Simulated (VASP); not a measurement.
**ZnSe: energy against volume**

ZnSe (zinc blende, F-43m, 21.630 Å³/atom and stress up to 0.15 GPa in the relaxed cell, cube axes along x, y and z) under an equal strain ε along all three axes. LDA in VASP (plane waves, PAW), 480 eV, 10×10×10 Γ-centred mesh, Gaussian smearing 0.05 eV; ions are relaxed, or left where forces stay under 0.02 eV/Å, within the symmetry of each cell. Against the start cell, which lies near the measured one, the relaxed cell differs by -5.1 % in volume; the values below rest on it.

Here V stands for volume and E for E less E0.

| volume (Å³/atom) | E less E0 (meV/atom) | pressure (GPa) |
|---|---|---|
| 20.358 | 20.32 | 5.17 |
| 20.671 | 11.52 | 3.78 |
| 20.987 | 5.28 | 2.48 |
| 21.307 | 1.49 | 1.27 |
| 21.630 | 0.00 | 0.15 |
| 21.956 | 0.70 | -0.90 |
| 22.285 | 3.49 | -1.86 |
| 22.618 | 8.24 | -2.76 |
| 22.954 | 14.86 | -3.59 |
| 23.635 | ? | ? |

The 9 complete rows are fitted with the third-order Birch-Murnaghan form, a cubic in V^(-2/3), E against V. With u = V^(-2/3) - 0.129, the rows have u = 0.005125, 0.003768, 0.002432, 0.001112, -0.000186, -0.001464, -0.002723, -0.003965, -0.005188. Least squares gives E = 0.074 + 531.2·u + 659468·u² + 1497446·u³. Residuals (row less fit): 0.001, 0.001, -0.008, 0.008, 0.002, -0.005, 0.003, -0.002, 0.001; standard error 0.006 (degrees of freedom: 5). Its minimum lies at u = -0.000403, so V0 = (0.128597)^(-3/2) = 21.68. There d²E/du² = 1315000 and d³E/du³ = 8985000, so B0 = (4/9) × 21.68^(-7/3) × 1315000 × 0.160218 = 71.4 GPa (the last factor turns the table's units into GPa).

Problem. Predict the withheld E at V = 23.635 from the fit, and compare with the calculation.

Solution. u = -0.007578, so E = 0.074 + 531.2 × (-0.007578) + 659468 × (-0.007578)² + 1497446 × (-0.007578)³ = 33.268 meV/atom. The calculation gives 33.30 meV/atom, 0.032 meV/atom above the prediction (0.1 % of the range of E in the table). The row lies outside the fitted rows, so this is an extrapolation. The scatter of the fitted rows lies at the last printed digit.

Other structures, which can take over under pressure, weren't tried. The same form fitted to the pressure column gives B0' = 4.6. Rows are the converged runs of the series near zero and its far end; series whose fitted rows scatter by over a few per cent of the range, as at a crossing or softening among them, aren't shown in this form.
